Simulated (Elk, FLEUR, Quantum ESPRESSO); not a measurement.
# Code comparison for GdCo3B2 (P6/mmm, 6 atoms in the cell)

Self-consistent single point.

```xyz
6
Lattice="5.0595 0.0000 0.0000 -2.5297 4.3816 0.0000 0.0000 0.0000 2.9326" Properties=species:S:1:pos:R:3 pbc="T T T"
Gd     0.0000     0.0000     0.0000
Co     2.5297     0.0000     1.4663
Co     1.2649     2.1908     1.4663
Co    -1.2649     2.1908     1.4663
B      0.0000     2.9211     0.0000
B      2.5297     1.4605     0.0000
```
Moments meant for the start (each program seeds them in its own way; μB, in the order of the atoms Gd Co Co Co B B): 7.0 3.0 3.0 3.0 0.0 0.0.

All programs got the same cell, k-point mesh and kind of occupations, and the same starting moments (in Elk's words: spinpol = true; swidth = 0.00999582 Ha); potentials, basis and cutoffs are each program's usual ones.

| code | model | size of the net moment (μB/atom) | cutoff |
|---|---|---|---|
| Elk | PBEsol, all-electron FP-LAPW, Elk's shipped species files, APW+lo basis with extra local orbitals | 1.15 | rgkmax 7.5 |
| FLEUR | PBEsol, all-electron FLAPW (FLEUR), scalar-relativistic valence | 1.15 | Kmax 4.5 1/bohr |
| Quantum ESPRESSO | PBEsol, SSSP 1.1.2 efficiency (PBE) pseudopotentials | 1.15 | 50 Ry |

The spread over the programs that give each value: size of the net moment within 0.00 μB/atom.

The starting cell comes from a database of computed structures (which also holds hypothetical and non-ambient phases and stackings), without a prior relaxation at this level. On Elk's run: Spin-orbit coupling is off. The run started with Gd and Co moments parallel and ended with about 6.9 μB on Gd and only about 0.04 μB on each Co, opposite to Gd. With U or open f shells several self-consistent states can exist. The f electrons are in the valence without U or exact exchange, which can misplace them near the Fermi level. Spin-orbit terms, which matter for f shells, are left out. Values depend on the basis (sphere radii, cutoffs, local orbitals), which need not be converged.

Task: The net moments agree here. What could still make the programs differ in other values, and what cannot be compared?

Result: Differences between programs can come from the potentials, where these differ, and from what each basis and cutoff leave unconverged. The valence holds different numbers of electrons (FLEUR 69, Quantum ESPRESSO 75). The zero of total energies and Fermi levels follows the potentials and each program's conventions, so they are not compared here. Elk and FLEUR treat all electrons, but the usual bases taken here (sphere radii, linearisation, local orbitals, empty states) were not tested for convergence, so the values are no reference for the others. Site moments depend on each program's spheres or projections; the total moment of the cell does not.

Left out of this page: unnamed code (with a known weakness of the program).
